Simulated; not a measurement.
**(Ge)5/(ZnSe)11 zinc blende (110) superlattice on InP**

A (110) superlattice of 5 layers of Ge and 11 of ZnSe (both in the zinc blende type), in-plane lattice that of InP; the cell holds Ge10Zn11Se11.

Method: PBE (plane waves to 420 eV, PAW). Scalar-relativistic, without spin–orbit coupling; PBE gaps are too small against experiment. Its k-point mesh 7×5×1, Fermi–Dirac width 0.01 eV.

```
Quantity                                                                                          Result
-----------------------------------------------------------------------  -------------------------------
period                                                                                           31.95 Å
in-plane lattice vector                                                                          4.215 Å
strain of bulk Ge held on this lattice, in plane and along the normal    +3.46 and +3.37 %, then -1.22 %
strain of bulk ZnSe held on this lattice, in plane and along the normal  +3.97 and +3.89 %, then -2.37 %
PBE gap of the superlattice over the mesh and listed points off it                         under 0.05 eV
```

```yaml
crystal:
  lattice:
    - [4.21475, 0.00000, 0.00000]
    - [0.00000, 5.95575, 0.00000]
    - [0.00000, 0.00000, 31.94547]
  atoms:
    - { symbol: Ge, position: [0.00000, 0.99327, 0.00246] }
    - { symbol: Ge, position: [0.50000, 0.23503, 0.99711] }
    - { symbol: Ge, position: [0.50000, 0.46908, 0.06225] }
    - { symbol: Ge, position: [0.00000, 0.71537, 0.06244] }
    - { symbol: Ge, position: [0.00000, 0.97406, 0.12552] }
    - { symbol: Ge, position: [0.50000, 0.22093, 0.12552] }
    - { symbol: Ge, position: [0.50000, 0.46908, 0.18880] }
    - { symbol: Ge, position: [0.00000, 0.71537, 0.18860] }
    - { symbol: Ge, position: [0.00000, 0.99327, 0.24858] }
    - { symbol: Ge, position: [0.50000, 0.23503, 0.25394] }
    - { symbol: Zn, position: [0.50000, 0.49858, 0.31329] }
    - { symbol: Se, position: [0.00000, 0.75641, 0.31489] }
    - { symbol: Zn, position: [0.00000, 0.02023, 0.37761] }
    - { symbol: Se, position: [0.50000, 0.25946, 0.37830] }
    - { symbol: Zn, position: [0.50000, 0.51615, 0.44015] }
    - { symbol: Se, position: [0.00000, 0.75792, 0.43905] }
    - { symbol: Zn, position: [0.00000, 0.01522, 0.50141] }
    - { symbol: Se, position: [0.50000, 0.25728, 0.50178] }
    - { symbol: Zn, position: [0.50000, 0.51511, 0.56369] }
    - { symbol: Se, position: [0.00000, 0.75738, 0.56343] }
    - { symbol: Zn, position: [0.00000, 0.01492, 0.62552] }
    - { symbol: Se, position: [0.50000, 0.25708, 0.62552] }
    - { symbol: Zn, position: [0.50000, 0.51511, 0.68736] }
    - { symbol: Se, position: [0.00000, 0.75738, 0.68762] }
    - { symbol: Zn, position: [0.00000, 0.01522, 0.74964] }
    - { symbol: Se, position: [0.50000, 0.25728, 0.74926] }
    - { symbol: Zn, position: [0.50000, 0.51615, 0.81090] }
    - { symbol: Se, position: [0.00000, 0.75792, 0.81199] }
    - { symbol: Zn, position: [0.00000, 0.02023, 0.87343] }
    - { symbol: Se, position: [0.50000, 0.25946, 0.87274] }
    - { symbol: Zn, position: [0.50000, 0.49858, 0.93776] }
    - { symbol: Se, position: [0.00000, 0.75641, 0.93615] }
```
